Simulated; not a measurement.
Take BN in the h-BN type structure (space group P6_3/mmc, No. 194; a = 2.506 Å, c = 6.614 Å; layered, stacked along the Cartesian z axis) as the base. Axes: x lies along a and z along c of the hexagonal cell.

All numbers come from an electronic-structure code, PBE-D3(BJ), PAW, cutoff 420 eV, no spin-orbit coupling.

Before the change:

```
Property                Value
-------------------  --------
Smallest direct gap   4.64 eV
Pressure             0.00 GPa
```

Perturbation: uniaxial strain ε_yy = −1.39 %, all other strain components held at zero; the atoms relax in the strained cell.

What happens to the energy relative to the base?

The energy increases by 4.9 meV/atom.

Estimate the effect on the largest internal atomic displacement.

The largest internal atomic displacement is 0.014 Å.

Predict the new smallest direct gap.

The smallest direct gap increases by 0.035 eV (4.64 eV → 4.67 eV).

What happens to the pressure?

The pressure (mean of the normal stresses, compression positive) goes from zero to 5.19 GPa.

Semilocal Kohn–Sham gaps tend to fall short of experiment. Whether these cells are dynamically stable was not tested.
